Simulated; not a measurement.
Consider Zn in the hcp (Mg type) structure (space group P6_3/mmc, No. 194; relaxed with 0.1 eV smearing).

```
CELL_PARAMETERS angstrom
      2.61293     0.00000     0.00000
     -1.30646     2.26286     0.00000
      0.00000     0.00000     4.78146
ATOMIC_POSITIONS crystal
  Zn 0.66667 0.33333 0.75000
  Zn 0.33333 0.66667 0.25000
```

Cartesian axes are those of the cell as printed.

Level of theory: DFT with PBEsol, PAW potentials and a 420 eV plane-wave cutoff, spin-orbit coupling left out.

Base values:

```
Item                            Result
-----------------------------  -------
Shortest interatomic distance  2.613 Å
```

One thing is altered: biaxial strain −1.50 %, plane normal [001], relaxed out of plane (Cartesian); in-plane vectors clamped, the third vector and the atoms free.

Problem. Estimate the effect on the shortest interatomic distance, out-of-plane strain and in-plane stress.

Solution. The shortest interatomic distance decreases by 0.039 Å to 2.574 Å; the out-of-plane strain is +1.97 %; the mean in-plane stress (compression positive) amounts to +3.0 GPa.

The out-of-plane strain and the stress are rough: the c axis of Zn depends strongly on k-mesh and smearing. The unstrained cell relaxes to c = 4.781 Å with a 25×25×13 mesh and 0.1 eV smearing (used here; 25×25×12 for the strained cell), but to 4.657 Å with 20×20×10 and 0.05 eV, a shift larger than the strain's own effect on c.

Stability against distortions was not tested.
